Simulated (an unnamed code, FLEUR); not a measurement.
An unnamed-code input for a self-consistent single point of LaAl3Au (I4mm, 5 atoms in the cell) (DFT, PBEsol, plane waves, PAW files made with PBE):

Unnamed-code input:
```yaml
crystal:
  lattice:
    - [-2.181455, 2.181455, 5.460970]
    - [2.181455, -2.181455, 5.460970]
    - [2.181455, 2.181455, -5.460970]
  atoms:
    - { symbol: La, position_ang: [-0.000000, 0.000000, 10.802672] }
    - { symbol: Al, position_ang: [0.000000, -0.000000, 4.350755] }
    - { symbol: Al, position_ang: [2.181455, 0.000000, 2.733434] }
    - { symbol: Al, position_ang: [0.000000, 2.181455, 2.733434] }
    - { symbol: Au, position_ang: [-0.000000, 0.000000, 6.859197] }
kpoints:
  mp_grid: { grid: [7, 7, 7] }
hamiltonian:
  xc: pbesol
  pseudopotentials: { paw: { folder: ./paw }, kind: paw }
scf:
  occupations: { method: fermi_dirac, width: 0.1 }
output:
  forces: true
  eigenvalues: true
  stress: true
```

Question: Write the same calculation as an input for FLEUR.

Answer: One input that does it (others would too):

Input of the input generator:

```
LaAl3Au FLAPW
&input film=f /
-4.1223525032 4.1223525032 10.3197376748
4.1223525032 -4.1223525032 10.3197376748
4.1223525032 4.1223525032 -10.3197376748
1.0
1.0 1.0 1.0

5
57 0.9890800000 0.9890800000 0.0000000000
13 0.3983500000 0.3983500000 0.0000000000
13 0.2502700000 0.7502700000 0.5000000000
13 0.7502700000 0.2502700000 0.5000000000
79 0.6280200000 0.6280200000 0.0000000000

&comp jspins=1 /
&exco xctyp='PBEs' /
&kpt div1=7 div2=7 div3=7 /
&end /
```

```xml
<?xml version="1.0" encoding="UTF-8" standalone="no"?>
<fleurInput fleurInputVersion="0.39">
   <comment>
      LaAl3Au FLAPW                                                                                       
   </comment>
   <calculationSetup>
      <cutoffs Kmax="4.6" Gmax="18.4" GmaxXC="18.4" numbands="0"/>
      <scfLoop itmax="100" minDistance="0.00001" maxIterBroyd="99" imix="Anderson" alpha="0.05" precondParam="0.0" spinf="2.0"/>
      <coreElectrons ctail="T" frcor="F" kcrel="0" coretail_lmax="0"/>
      <xcFunctional name="PBEs" relativisticCorrections="F"/>
      <magnetism jspins="1"/>
      <soc l_soc="F" theta="0.0" phi="0.0" spav="F"/>
      <expertModes spex="0" secvar="F"/>
      <geometryOptimization l_f="T" forcealpha="1.0" forcemix="BFGS" epsdisp="0.00001" epsforce="0.00001"/>
      <ldaU l_linMix="F" mixParam="0.05" spinf="1.0"/>
   </calculationSetup>
   <cell>
      <bzIntegration valenceElectrons="37.0" mode="hist" fermiSmearingEnergy="0.00367493">
         <kPointListSelection listName="default-1"/>
         <!-- k-points included here -->
         <xi:include xmlns:xi="http://www.w3.org/2001/XInclude" href="kpts.xml"> </xi:include>
      </bzIntegration>
      <!-- symmetry operations included here -->
      <xi:include xmlns:xi="http://www.w3.org/2001/XInclude" href="sym.xml"> </xi:include>
      <bulkLattice scale="1.0">
         <bravaisMatrix>
            <row-1>   -4.1223525032000001     4.1223525032000001    10.3197376748000007</row-1>
            <row-2>    4.1223525032000001    -4.1223525032000001    10.3197376748000007</row-2>
            <row-3>    4.1223525032000001     4.1223525032000001   -10.3197376748000007</row-3>
         </bravaisMatrix>
      </bulkLattice>
   </cell>
   <atomSpecies>
      <species name="Lanthanum (La)" element="La" atomicNumber="57">
         <mtSphere radius="2.68" gridPoints="925" logIncrement="0.014"/>
         <atomicCutoffs lmax="10" lnonsphr="8"/>
         <electronConfig flipSpins="F">
            <coreConfig>(1s1/2) (2s1/2) (2p1/2) (2p3/2) (3s1/2) (3p1/2) (3p3/2) (4s1/2) (3d3/2) (3d5/2) (4p1/2) (4p3/2) (4d3/2) (4d5/2)</coreConfig>
            <valenceConfig>(5s1/2) (5p1/2) (5p3/2) (6s1/2) (5d3/2) (5d5/2)</valenceConfig>
            <stateOccupation state="(5d3/2)" spinUp="0.2" spinDown="0.2"/>
            <stateOccupation state="(5d5/2)" spinUp="0.3" spinDown="0.3"/>
         </electronConfig>
         <energyParameters s="6" p="6" d="5" f="4"/>
         <lo type="SCLO" l="0" n="5" eDeriv="0"/>
         <lo type="SCLO" l="1" n="5" eDeriv="0"/>
      </species>
      <species name="Aluminum (Al)" element="Al" atomicNumber="13">
         <mtSphere radius="1.74" gridPoints="603" logIncrement="0.019"/>
         <atomicCutoffs lmax="8" lnonsphr="6"/>
         <electronConfig flipSpins="F">
            <coreConfig>(1s1/2) (2s1/2) (2p1/2) (2p3/2)</coreConfig>
            <valenceConfig>(3s1/2) (3p1/2) (3p3/2)</valenceConfig>
            <stateOccupation state="(3p1/2)" spinUp="0.1666666666667" spinDown="0.1666666666667"/>
            <stateOccupation state="(3p3/2)" spinUp="0.3333333333333" spinDown="0.3333333333333"/>
         </electronConfig>
         <energyParameters s="3" p="3" d="3" f="4"/>
      </species>
      <species name="Gold (Au)" element="Au" atomicNumber="79">
         <mtSphere radius="2.68" gridPoints="925" logIncrement="0.015"/>
         <atomicCutoffs lmax="10" lnonsphr="8"/>
         <electronConfig flipSpins="F">
            <coreConfig>(1s1/2) (2s1/2) (2p1/2) (2p3/2) (3s1/2) (3p1/2) (3p3/2) (4s1/2) (3d3/2) (3d5/2) (4p1/2) (4p3/2) (5s1/2) (4d3/2) (4d5/2) (4f5/2) (4f7/2)</coreConfig>
            <valenceConfig>(5p1/2) (5p3/2) (6s1/2) (5d3/2) (5d5/2)</valenceConfig>
            <stateOccupation state="(6s1/2)" spinUp="0.5" spinDown="0.5"/>
         </electronConfig>
         <energyParameters s="6" p="6" d="5" f="5"/>
         <lo type="SCLO" l="1" n="5" eDeriv="0"/>
      </species>
   </atomSpecies>
   <atomGroups>
      <atomGroup species="Lanthanum (La)">
         <relPos label="                   1">-.0109200000 -.0109200000 .0000000000</relPos>
         <force calculate="T" relaxXYZ="TTT"/>
      </atomGroup>
      <atomGroup species="Aluminum (Al)">
         <relPos label="                   2">.3983500000 .3983500000 .0000000000</relPos>
         <force calculate="T" relaxXYZ="TTT"/>
      </atomGroup>
      <atomGroup species="Aluminum (Al)">
         <relPos label="                   3">.2502700000 -.2497300000 1.000/2.000</relPos>
         <relPos label="                   4">-.2497300000 .2502700000 1.000/2.000</relPos>
         <force calculate="T" relaxXYZ="TTT"/>
      </atomGroup>
      <atomGroup species="Gold (Au)">
         <relPos label="                   5">-.3719800000 -.3719800000 .0000000000</relPos>
         <force calculate="T" relaxXYZ="TTT"/>
      </atomGroup>
   </atomGroups>
   <output dos="F" band="F" slice="F">
      <checks vchk="F" cdinf="F"/>
      <bandDOS minEnergy="-.5*Htr" maxEnergy="0.5*Htr" sigma="0.015" storeEVData="T"/>
      <vacuumDOS vacdos="F" integ="F" star="F" nstars="0" locx1="0.0" locy1="0.0" locx2="0.0" locy2="0.0" nstm="0" tworkf="0.0"/>
      <unfoldingBand unfoldBand="F" supercellX="1" supercellY="1" supercellZ="1"/>
      <plotting iplot="0" polar="F">
         <plot TwoD="T" vec1="  1.0  0.0  0.0" vec2="  0.0  1.0  0.0" vec3="  0.0  0.0  1.0" zero="  0.0  0.0  0.0" file="plot"/>
      </plotting>
      <chargeDensitySlicing numkpt="0" minEigenval="0.0" maxEigenval="0.0" nnne="0" pallst="F"/>
      <specialOutput eonly="F"/>
      <magneticCircularDichroism mcd="F" energyLo="-10.0" energyUp="0.0"/>
   </output>
  <!-- We include the file relax.xml here to enable relaxations (see documentation) -->
  <xi:include xmlns:xi="http://www.w3.org/2001/XInclude" href="relax.xml"> <xi:fallback/> </xi:include>
</fleurInput>
```

Basis settings and potentials, where a program has them, do not carry over. Nor does the request for the stress: the FLEUR input gives the forces only. This input uses DFT, PBEsol, all-electron FLAPW (FLEUR), scalar-relativistic valence.

The starting cell comes from a database of computed structures (which also holds hypothetical and non-ambient phases and stackings), without a prior relaxation at this level.
